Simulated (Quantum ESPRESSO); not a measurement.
A zone-centre phonon calculation of LaGe2Pd2 (I4/mmm, 5 atoms in the cell) with Quantum ESPRESSO.

Method of the run: LDA (PZ), GBRV 1.5 ultrasoft (LDA) pseudopotentials (plane waves; Quantum ESPRESSO).

```yaml
crystal:
  lattice:
    - [-2.18820, 2.18820, 5.03688]
    - [2.18820, -2.18820, 5.03688]
    - [2.18820, 2.18820, -5.03688]
  atoms:
    - { symbol: La, position: [0.00000, 0.00000, 0.00000] }
    - { symbol: Ge, position: [0.62413, 0.62413, 0.00000] }
    - { symbol: Ge, position: [0.37587, 0.37587, 0.00000] }
    - { symbol: Pd, position: [0.25000, 0.75000, 0.50000] }
    - { symbol: Pd, position: [0.75000, 0.25000, 0.50000] }
```

Reference input (self-consistent single point, DFT, LDA (PZ), plane waves, GBRV 1.5 ultrasoft (LDA) pseudopotentials): ecutwfc = 50 Ry; ecutrho = 400 Ry; occupations = smearing; smearing = fd; degauss = 0.0073499 Ry; potentials = {La: la_lda_v1.uspp.F.UPF, Ge: ge_lda_v1.4.uspp.F.UPF, Pd: pd_lda_v1.4.uspp.F.UPF}; K_POINTS = automatic 5 5 5 0 0 0; conv_thr = 1e-11 Ry. This run's input differs from it in these lines:

```diff
@@ -13,4 +13,4 @@
    ntyp = 3
-   ecutwfc = 50
-   ecutrho = 400
+   ecutwfc = 25
+   ecutrho = 200
    occupations = 'smearing'
```

Step 2 (ph.x):

```fortran
phonons at the zone centre
&INPUTPH
   prefix = 'pwscf'
   outdir = './out'
   tr2_ph = 1.0d-14
   fildyn = 'dyn.G'
/
0.0 0.0 0.0
```

Step 3 (dynmat.x):

```fortran
&INPUT
   fildyn = 'dyn.G'
   asr = 'simple'
/
```

Output, abridged:

Output of step 1:

```
     Self-consistent Calculation

     iteration #  1     ecut=    25.00 Ry     beta= 0.70

---- Real-time Memory Report at c_bands before calling an iterative solver
           326 MiB given to the printing process from OS
            59 MiB allocation reported by mallinfo(arena+hblkhd)
------------------

     negative rho (up, down):  1.555E-01 0.000E+00

     total energy              =    -917.02689080 Ry
     estimated scf accuracy    <      11.30150063 Ry

     iteration #  2     ecut=    25.00 Ry     beta= 0.70

---- Real-time Memory Report at c_bands before calling an iterative solver
   [... lines left out ...]
           353 MiB given to the printing process from OS
            78 MiB allocation reported by mallinfo(arena+hblkhd)
------------------

     negative rho (up, down):  2.336E-01 0.000E+00

     total energy              =    -925.64014098 Ry
     estimated scf accuracy    <          5.2E-10 Ry

     iteration # 16     ecut=    25.00 Ry     beta= 0.70

---- Real-time Memory Report at c_bands before calling an iterative solver
           353 MiB given to the printing process from OS
            78 MiB allocation reported by mallinfo(arena+hblkhd)
------------------

     negative rho (up, down):  2.336E-01 0.000E+00
     End of self-consistent calculation

     the Fermi energy is    14.1433 ev

!    total energy              =    -925.64014098 Ry
     estimated scf accuracy    <          5.9E-12 Ry
     smearing contrib. (-TS)   =      -0.00637969 Ry
     internal energy E=F+TS    =    -925.63376129 Ry

     convergence has been achieved in  16 iterations

     negative rho (up, down):  2.336E-01 0.000E+00

     Forces acting on atoms (cartesian axes, Ry/au):

     atom    1 type  1   force =     0.00000000    0.00000000    0.00000000
     atom    2 type  2   force =    -0.00000000    0.00000000    0.00648134
     atom    3 type  2   force =     0.00000000    0.00000000   -0.00648134
     atom    4 type  3   force =     0.00000000    0.00000000    0.00000000
     atom    5 type  3   force =    -0.00000000   -0.00000000    0.00000000

     Total force =     0.009166     Total SCF correction =     0.000013

     negative rho (up, down):  2.336E-01 0.000E+00
          total   stress  (Ry/bohr**3)                   (kbar)     P=     -985.76
  -0.00672965   0.00000000  -0.00000000         -989.97        0.00       -0.00
   0.00000000  -0.00672965  -0.00000000            0.00     -989.97       -0.00
  -0.00000000  -0.00000000  -0.00664383           -0.00       -0.00     -977.34

   JOB DONE.
```

Output of step 2:

```
     Reading xml data from directory:

     ./out/pwscf.save/

     G-vector sticks info
     --------------------
     sticks:   dense  smooth     PW     G-vecs:    dense   smooth      PW
     Sum        1773     881    271                31043    11027    1969

     negative rho (up, down):  2.336E-01 0.000E+00
     Reading collected, re-writing distributed wavefunctions in ./out/

     Number and degeneracy of irreps per q-point
       N         xq(1)         xq(2)         xq(3)   N irreps
       1   0.000000000   0.000000000   0.000000000      10
        1   1   2   2   1   1   1   2   2   2

     Calculation of q =    0.0000000   0.0000000   0.0000000

     phonons at the zone centre

     bravais-lattice index     =            0
   [... lines left out ...]

     Representation     3      2 modes -  To be done

     Representation     4      2 modes -  To be done

     Representation     5      1 modes -  To be done

     Representation     6      1 modes -  To be done

     Representation     7      1 modes -  To be done

     Representation     8      2 modes -  To be done

     Representation     9      2 modes -  To be done

     Representation    10      2 modes -  To be done

     Alpha used in Ewald sum =   1.8000

     negative rho (up, down):  2.336E-01 0.000E+00
     Representation #   1 mode #   1

     Self-consistent Calculation

      iter #   1   av.it.:   8.3
      thresh= 1.000E-02 alpha_mix =  0.700 |ddv_scf|^2 =  4.930E-05

      iter #   2   av.it.:  15.1
      thresh= 7.021E-04 alpha_mix =  0.700 |ddv_scf|^2 =  2.157E-04

   [... 7 blocks of this kind left out ...]

      iter #  10   av.it.:  14.8
      thresh= 2.139E-08 alpha_mix =  0.700 |ddv_scf|^2 =  1.028E-15
     End of self-consistent calculation

     Convergence has been achieved

     Representation #   2 mode #   2

     Self-consistent Calculation

      iter #   1   av.it.:   8.4
      thresh= 1.000E-02 alpha_mix =  0.700 |ddv_scf|^2 =  1.080E-05

      iter #   2   av.it.:  14.6
      thresh= 3.286E-04 alpha_mix =  0.700 |ddv_scf|^2 =  3.291E-06

   [... 3 blocks of this kind left out ...]

      iter #   6   av.it.:  15.0
      thresh= 6.339E-08 alpha_mix =  0.700 |ddv_scf|^2 =  1.495E-15

     End of self-consistent calculation

     Convergence has been achieved

   [... 7 blocks of this kind left out ...]

     Representation #  10 modes #  14  15

     Self-consistent Calculation

      iter #   1   av.it.:   8.7
      thresh= 1.000E-02 alpha_mix =  0.700 |ddv_scf|^2 =  1.389E-06

      iter #   2   av.it.:  16.8
   [... lines left out ...]
     freq (   4-   5) =         33.8  [cm-1]   --> E_g  X_5  M_5   R
     freq (   6-   7) =        104.2  [cm-1]   --> E_u  X_5' M_5'  I
     freq (   8-   8) =        108.0  [cm-1]   --> B_1g X_2  M_2   R
     freq (   9-   9) =        113.2  [cm-1]   --> A_2u X_4' M_4'  I
     freq (  10-  10) =        168.3  [cm-1]   --> A_2u X_4' M_4'  I
     freq (  11-  12) =        184.6  [cm-1]   --> E_u  X_5' M_5'  I
     freq (  13-  14) =        192.7  [cm-1]   --> E_g  X_5  M_5   R
     freq (  15-  15) =        222.5  [cm-1]   --> A_1g X_1  M_1   R
   JOB DONE.
```

Output of step 3:

```
     diagonalizing the dynamical matrix ...

 q =      0.00000000     0.00000000     0.00000000
 **************************************************************************
     freq (    1) =      -0.000000 [THz] =      -0.000001 [cm-1]
 (  0.426237   0.000000    -0.132178   0.000000    -0.029164   0.000000   )
 (  0.426237   0.000000    -0.132178   0.000000    -0.029164   0.000000   )
 (  0.426237   0.000000    -0.132178   0.000000    -0.029164   0.000000   )
 (  0.426237   0.000000    -0.132178   0.000000    -0.029164   0.000000   )
 (  0.426237   0.000000    -0.132178   0.000000    -0.029164   0.000000   )
     freq (    2) =       0.000000 [THz] =       0.000002 [cm-1]
 (  0.037786  -0.000000     0.208720  -0.000000    -0.393711   0.000000   )
   [... lines left out ...]
     freq (   15) =       6.730463 [THz] =     224.504088 [cm-1]
 (  0.000000   0.000000    -0.000000   0.000000    -0.000000   0.000000   )
 ( -0.000000   0.000000     0.000000   0.000000     0.707107   0.000000   )
 ( -0.000000   0.000000     0.000000   0.000000    -0.707107   0.000000   )
 (  0.000000   0.000000     0.000000   0.000000    -0.000000   0.000000   )
 (  0.000000   0.000000    -0.000000   0.000000    -0.000000   0.000000   )
 **************************************************************************
```

The run converged in 16 iterations.  The full log also holds: “c_bands:  2 eigenvalues not converged”.

Summary of the result:
```
Item                                                                                                                 Result
--------------------------------------------------------  -----------------------------------------------------------------
Free energy E − TS                                                                                           -12593.9757 eV
Fermi level (on the code's own zero)                                                                               14.14 eV
Pressure                                                                                                         -98.58 GPa
Largest force (vector length)                                                                                    0.167 eV/Å
Zone-centre frequencies (cm⁻¹; negative means imaginary)  0, 0, 0, 47, 47, 105, 105, 109, 114, 170, 189, 189, 197, 197, 224
```

The starting cell comes from a database of computed structures (which also holds hypothetical and non-ambient phases and stackings), without a prior relaxation at this level. Its lattice was rescaled by up to half a per cent. Spin polarisation is off.

The 25 Ry cutoff is far too low for this cell's energy and stress: at 50 Ry the same cell gives −5.13 GPa and −12603.07 eV, so most of the pressure of −98.58 GPa is an artefact of the small basis. The frequencies in the summary belong to this low cutoff too, and have the acoustic sum rule imposed. Without it, the three acoustic modes come out imaginary, at 30, 30 and 20 cm⁻¹ in size, instead of zero.
